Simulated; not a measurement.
Start of a relaxation of InSe on La2O3(0001)-slab (the planes next to the gap being O below and Se above; layers strained to one cell):

```
CELL_PARAMETERS angstrom
      3.85045     0.00000     0.00000
     -1.92522     3.33458     0.00000
      0.00000     0.00000    36.84500
ATOMIC_POSITIONS crystal
  O  0.33333 0.66667 0.24427
  La 0.66667 0.33333 0.26254
  O  0.00000 0.00000 0.30323
  La 0.33333 0.66667 0.34393
  O  0.66667 0.33333 0.36220
  O  0.33333 0.66667 0.41037
  La 0.66667 0.33333 0.42864
  O  0.00000 0.00000 0.46933
  La 0.33333 0.66667 0.51003
  O  0.66667 0.33333 0.52830
  Se 0.66667 0.33333 0.60972
  In 0.33333 0.66667 0.64446
  In 0.33333 0.66667 0.72100
  Se 0.66667 0.33333 0.75574
```

Method: PBE+D3(BJ) (plane waves to 420 eV, PAW). Spin–orbit coupling is left out. Its k-point mesh 9×9×1, Fermi–Dirac width 0.01 eV. A dipole correction is on.

Held fixed: the whole cell; free forces relaxed under 0.012 eV/Å.

Problem. What does it relax into, and how much energy is released?

Solution. The energy falls by 0.191 eV, and the end has space group P3m1, which the start had and the run cannot lower; the largest move of an atom within the cell is 0.479 Å (Se14).

```
CELL_PARAMETERS angstrom
      3.85045     0.00000     0.00000
     -1.92522     3.33458     0.00000
      0.00000     0.00000    36.84500
ATOMIC_POSITIONS crystal
  O  0.33333 0.66667 0.23710
  La 0.66667 0.33333 0.25526
  O  0.00000 0.00000 0.29748
  La 0.33333 0.66667 0.33916
  O  0.66667 0.33333 0.35801
  O  0.33333 0.66667 0.40641
  La 0.66667 0.33333 0.42525
  O  0.00000 0.00000 0.46682
  La 0.33333 0.66667 0.50892
  O  0.66667 0.33333 0.52663
  Se 0.66667 0.33333 0.61751
  In 0.33333 0.66667 0.65547
  In 0.33333 0.66667 0.73097
  Se 0.66667 0.33333 0.76874
```
